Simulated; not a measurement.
The starting structures come from a database of crystals and need not be the phases stable at ambient conditions.

Consider the following.

```yaml
crystal:
  lattice:
    - [4.63327, 0.00000, 0.00000]
    - [-2.31663, 4.01253, 0.00000]
    - [0.00000, 0.00000, 7.60243]
  atoms:
    - { symbol: Cd, position: [0.33333, 0.66667, 0.00036] }
    - { symbol: Cd, position: [0.66667, 0.33333, 0.50036] }
    - { symbol: Te, position: [0.33333, 0.66667, 0.37464] }
    - { symbol: Te, position: [0.66667, 0.33333, 0.87464] }
```

Space group of this cell: P6_3mc, wurtzite. The cell is taken as given.

The numbers are results of r2SCAN (plane waves, PAW), not measurements.

The current runs along the normal of the first two printed vectors; no spin-orbit coupling. Scaled by the factor s: all lengths (ions clamped). Meshes 12×12×4 and 12×12 across the current in all rows.

| s | mean pressure (GPa) | band gap (eV) |
|---|---|---|
| 0.98 | 2.7 | ? |
| 1.00 | -0.1 | 1.20 |
| 1.02 | -2.1 | 1.01 |

**Question.** Take the slope of the band gap against ln s from the two given rows, extrapolate to s = 0.98, and say what the run there gives.

**Answer.** Slope = (1.01 − 1.20) / ln 1.02 = -9.59 eV. The line gives 1.20 + (-9.59) × ln 0.98 = 1.39 eV. The run gives 1.41 eV, which agrees with the line within the rounding of the gaps.
